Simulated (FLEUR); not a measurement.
A self-consistent single point of GaCu₃ (P6_3/mmc, 8 atoms in the cell) with FLEUR.

Method: LDA (Perdew-Zunger), all-electron FLAPW (FLEUR), scalar-relativistic valence with spin-orbit coupling in second variation in FLEUR.

```
GaCu3
1.0
    5.15739     0.00000     0.00000
   -2.57870     4.46643     0.00000
    0.00000     0.00000     4.20124
Ga Cu
2 6
Cartesian
  0.00000   2.97762   3.15093
  2.57870   1.48881   1.05031
  0.00000   1.47736   1.05031
  2.57869   2.98907   3.15093
  3.87796   0.73868   3.15093
 -1.29926   3.72775   1.05031
  1.29926   3.72775   1.05031
  1.27943   0.73868   3.15093
```

Reference input (self-consistent single point, DFT, LDA (Perdew-Zunger), all-electron FLAPW (FLEUR), scalar-relativistic valence): Kmax = 3.5 1/bohr; GmaxXC = 12.2 1/bohr; xcFunctional = pz; jspins = 1; l_soc = F; mode = gauss; fermiSmearingEnergy = 0.00367493 Htr; mesh (inpgen div1-3) = 5 5 5; inpgen gamma flag = false; Gmax = 12.2 1/bohr; numbands = 0; maxIterBroyd = 15. This run's input differs from it in these lines:

```diff
@@ -22,2 +22,3 @@
 &kpt div1=5 div2=5 div3=5 /
+&soc 0.0 0.0 /
 &end /
@@ -35,5 +36,5 @@
       <magnetism jspins="1"/>
-      <soc l_soc="F" theta="0.0" phi="0.0" spav="F"/>
+      <soc l_soc="T" theta="0.0" phi="0.0" spav="F"/>
       <expertModes spex="0" secvar="F"/>
-      <geometryOptimization l_f="T" forcealpha="1.0" forcemix="BFGS" epsdisp="0.00001" epsforce="0.00001"/>
+      <geometryOptimization l_f="F" forcealpha="1.0" forcemix="BFGS" epsdisp="0.00001" epsforce="0.00001"/>
       <ldaU l_linMix="F" mixParam="0.05" spinf="1.0"/>
```

Output, abridged:

```
 Iteration:     1   Distance:      39.57185677 me/bohr^3
 Iteration:     2   Distance:      27.90044141 me/bohr^3
 Iteration:     3   Distance:       7.78763392 me/bohr^3
 Iteration:     4   Distance:       6.75434452 me/bohr^3
 Iteration:     5   Distance:       4.42879353 me/bohr^3
   [... 10 lines left out ...]
 Iteration:    16   Distance:       0.00006984 me/bohr^3
 Iteration:    17   Distance:       0.00004044 me/bohr^3
 Iteration:    18   Distance:       0.00001629 me/bohr^3
 Iteration:    19   Distance:       0.00000362 me/bohr^3
 Run finished successfully
 Stop message:
   all done

[file out, last iteration]
             iter=     19
[...]
          total density-effective poten   -2.1927903325E+04
          total charge density-energy d   -5.3596201605E+02
 Updated energy parameters for spin:           1
[...]
 fermi energy and band-weighting factors:
   [... 32 lines left out ...]

[...]
FERMIE:
          first approx. to ef    (T=0)  :   0.323763 htr   (energy of the highest occ. eigenvalue)
          number of occ. states  (T=0)  :       1385
          first approx. to seigv (T=0)  :  16.899317 htr
          sum of weights of occ. states :  92.016000
          sum of semicore charge        :   0.000000 e
          fermi energy=   0.32342 har   work function=  -8.80076 ev
          number of valence electrons= 184.00000
   [... lines left out ...]
     k-point=    2
   [... 15 lines left out ...]
     k-point=    3
   [... 15 lines left out ...]
     k-point=    4
   [... 15 lines left out ...]
     k-point=    5
   [... 15 lines left out ...]
     k-point=    6
   [... 15 lines left out ...]
     k-point=    7
   [... 15 lines left out ...]
     k-point=    8
   [... 15 lines left out ...]
     k-point=    9
   [... 15 lines left out ...]
     k-point=   10
   [... 10 lines left out ...]
```

The run converged in 19 iterations. The number of valence electrons printed in the log is twice the cell's actual 92. The printed "work function" is only the Fermi energy with its sign reversed, and no real work function, since a bulk cell has no vacuum level. 

The starting cell comes from a database of computed structures (which also holds hypothetical and non-ambient phases and stackings), without a prior relaxation at this level. Values depend on the basis (sphere radii, cutoffs, local orbitals), which need not be converged.

These are the values that this program gave, and no reference: the default basis lacks the next d shell.

Cost on one core of a shared machine: roughly 2 min.
